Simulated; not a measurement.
Diamond (C) under load (space group R-3m once strained), r2SCAN, rigid bands run with an electronic-structure code. Condition of this run: biaxial stress in (111) of -11 GPa (compression positive) (the target of the relaxation). Band gap 4.32 eV, N_c = 5.46e19 cm⁻³ and N_v = 2.16e19 cm⁻³ at 300 K, conductivity masses of 0.387 mₑ (electrons) and 0.452 mₑ (holes). Take k_BT = 0.02585 eV.

### Question
A film of it is 2 nm thick. Estimate the confinement energies in an infinite well.

### Answer
ħ²π²/(2m t²) = 0.376 eV·nm²/(m/mₑ × t²) gives 243 meV for electrons and 208 meV for holes, so the gap would widen to about 4.77 eV. Finite barriers and nonparabolic bands lower this, and with several valleys or bands the heaviest mass along the normal sets the lowest level, not this average.

### Question
What thermal injection velocity √(2k_BT/πm) limits a ballistic channel?

### Answer
8.65e6 cm/s for electrons and 8.00e6 cm/s for holes, a ratio of √(m_h/m_e) = 1.08, for dilute carriers.

### Question
Find the intrinsic carrier density and the intrinsic Fermi level.

### Answer
n_i = √(N_c N_v) exp(−E_g/2k_BT) = 3.43e19 × exp(−83.55) = 1.8e-17 cm⁻³. The level lies (k_BT/2) ln(N_v/N_c) = -12 meV from mid-gap (positive towards the conduction band). Each 0.1 eV added to the gap lowers n_i by a factor of 6.9.

Rigid bands with the computed gap; masses take one relaxation time for all states. Spin-orbit coupling is left out. Geometry: cell and atoms relaxed with PBEsol.
